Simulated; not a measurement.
The reference is ZnS in the zinc blende structure (space group F-43m, No. 216; a = 5.4434 Å). Axes: x, y, z lie along the cube axes.

All numbers come from plane-wave PAW DFT at the PBE level (unnamed code 420 eV), spin-orbit coupling left out.

Base values:

| Property | Value |
|---|---|
| Band gap | 2.02 eV |
| Valence-band top at Γ | 0.00, 0.00, 0.00 eV |
| Electron mass | 0.17 mₑ (at Γ) |

Now apply this change: compressive biaxial strain of 1.67 % in the plane normal to [111], as in epitaxy on a mismatched substrate; the out-of-plane cell vector and the atoms relax.

**Question.** Predict the new band gap.

**Answer.** The band gap grows by 0.036 eV to 2.05 eV.

**Question.** What happens to the in-plane stress?

**Answer.** The mean in-plane stress (compression positive) comes out as +2.6 GPa.

**Question.** How does this affect the ratio −ε⊥/ε∥?

**Answer.** The ratio −ε⊥/ε∥ amounts to 0.61.

**Question.** How does this affect the valence-band top at Γ?

**Answer.** The valence-band top at Γ (three highest levels, from the VBM) changes from 0.00, 0.00, 0.00 eV to 0.00, 0.00, -0.15 eV.

**Question.** Estimate the effect on the electron mass.

**Answer.** The electron mass becomes 0.16 mₑ out of plane, 0.18 mₑ in plane (at Γ) (base: 0.17 mₑ (at Γ)).

Effective masses come from finite differences of ±0.01 Å⁻¹. Stability against distortions was not tested.
